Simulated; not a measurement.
PbI₂ (P3m1, No. 156) was calculated with PBE-D4 (plane waves, PAW).

Numerical settings: plane-wave cutoff 500 eV, 12×12×2 k mesh (along the axes of the cell as run), gaussian smearing 0.02 eV, scalar-relativistic PAW data made under PBE.

Cell (relaxed at this level):

```
CELL_PARAMETERS angstrom
      4.54832     0.00000     0.00000
     -2.27416     3.93896     0.00000
      0.00000     0.00000    20.96526
ATOMIC_POSITIONS crystal
  Pb 0.00000 0.00000 0.66665
  Pb 0.33333 0.66667 0.33298
  Pb 0.33333 0.66667 0.00034
  I  0.66667 0.33333 0.42335
  I  0.66667 0.33333 0.09072
  I  0.33333 0.66667 0.57629
  I  0.00000 0.00000 0.91000
  I  0.00000 0.00000 0.24260
  I  0.66667 0.33333 0.75706
```

Question: What does this level give for the band gap?

Answer: 
- band gap = 2.18 eV (on the SCF k mesh)

Spin–orbit coupling is not included; with these elements it can move the gap by several tenths of an eV or more.

Static lattice: no zero-point or thermal effects.

Cost on a shared machine: roughly 4 core-minutes.

The program is a first-principles code.
